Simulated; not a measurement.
Base system: YOF (space group P4/nmm, No. 129; a = 3.8109 Å, c = 5.4213 Å; a cell from a computed database, its experimental status unchecked).

Perturbation: a hydrostatic pressure of 0.7 GPa.

Levels (PAW): PBEsol (420 eV, no spin-orbit coupling); HSE06 (420 eV, spin-orbit coupling left out).

The geometry is relaxed with PBEsol.

| Quantity | Value |
|---|---|
| PBEsol band gap | 5.05 eV |

Q: Predict the band gap from HSE06.

A: The band gap goes up by 1.72 eV (5.05 eV → 6.77 eV).

Single points use the geometry relaxed with PBEsol. HSE06 gaps are upper bounds (no full band path). Load acts through the strain it causes; cell and atoms are relaxed under it. No phonon test of stability was made.
